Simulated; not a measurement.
Starting structure for H2 on the (111) surface of germanium (2x2 Ge adatom at T4; a constructed slab, bottom: 4 H on 4 bottom sites), one in a cell of 57 Å², started at the site 'top Ge #2'.

```
CELL_PARAMETERS angstrom
      8.14587     0.00000     0.00000
     -4.07294     7.05453     0.00000
      0.00000     0.00000    33.50000
ATOMIC_POSITIONS crystal
  Ge 0.00000 0.00000 0.33721
  Ge 0.50000 0.00000 0.33721
  Ge 0.00000 0.50000 0.33721
  Ge 0.50000 0.50000 0.33721
  Ge 0.16667 0.33333 0.36203
  Ge 0.66667 0.33333 0.36203
  Ge 0.16667 0.83333 0.36203
  Ge 0.66667 0.83333 0.36203
  Ge 0.16726 0.33274 0.43637
  Ge 0.66549 0.33274 0.43637
  Ge 0.16726 0.83451 0.43637
  Ge 0.66667 0.83333 0.43505
  Ge 0.33333 0.16667 0.46255
  Ge 0.83183 0.16366 0.46045
  Ge 0.33634 0.66817 0.46045
  Ge 0.83183 0.66817 0.46045
  Ge 0.33333 0.16667 0.53774
  Ge 0.82714 0.15427 0.53493
  Ge 0.34573 0.67286 0.53493
  Ge 0.82714 0.67286 0.53493
  Ge 0.00149 0.00075 0.56398
  Ge 0.49925 0.00075 0.56398
  Ge 0.00000 0.50000 0.54781
  Ge 0.49925 0.49851 0.56398
  Ge 0.97630 0.98815 0.63988
  Ge 0.51185 0.98815 0.63988
  Ge 0.00000 0.50000 0.62053
  Ge 0.51185 0.52370 0.63988
  Ge 0.15863 0.34137 0.65603
  Ge 0.68275 0.34137 0.65603
  Ge 0.15863 0.81725 0.65603
  Ge 0.66667 0.83333 0.67800
  H  0.00082 0.00041 0.29069
  H  0.49959 0.00041 0.29069
  H  0.00000 0.50000 0.29070
  H  0.49959 0.49918 0.29069
  Ge 0.00000 0.50000 0.69946
  H  0.62002 0.83333 0.74662
  H  0.71332 0.83333 0.74662
```

Calculation: PBE with D3(BJ) dispersion (plane waves to 420 eV, PAW).

Set-up: 39 atoms, 13.7 Å thick at the start with caps and adatoms under the adsorbate (thin: gaps and levels are the slab's own); mesh 3x3x1; 0.01 eV smearing; dipole correction on; 20 atoms held, the rest relaxed; held to the start's symmetry, so lower structures may exist; no spin (no spin-polarised run to compare, though such a face may carry moments), no spin-orbit, no U. Held atoms (counted from 1): 1, 2, 3, 4, 5, 6, 7, 8, 9, 10, 11, 12, 13, 14, 15, 16, 33, 34, 35, 36.

### Question
Which atoms move most when this structure relaxes, how far, and what energy is gained?

### Answer
the energy falls by 0.62 eV. At the end no host atom lies within bonding distance. In D3-corrected PBE this state lies 0.06 eV over the lowest of the starts that converged ('over Ge at depth 1.5 Å'). Moves over a fifth of the largest (Å, atoms counted from 1):…

```csv
atom,Δx,Δy,Δz
H38,0.00,0.01,1.49
H39,0.00,0.01,1.49
```

Path of the relaxation:

| step | E − E_final (eV) | largest force component (eV/Å) |
|---|---|---|
| 1 | 0.615 | 1.400 |
| 2 | 0.259 | 0.321 |
| 4 | 0.074 | 0.161 |
| 5 | 0.036 | 0.068 |
| 7 | 0.005 | 0.046 |
| 9 | 0.002 | 0.022 |
| 11 | 0.000 | 0.003 |
| 12 | 0.000 | 0.001 |
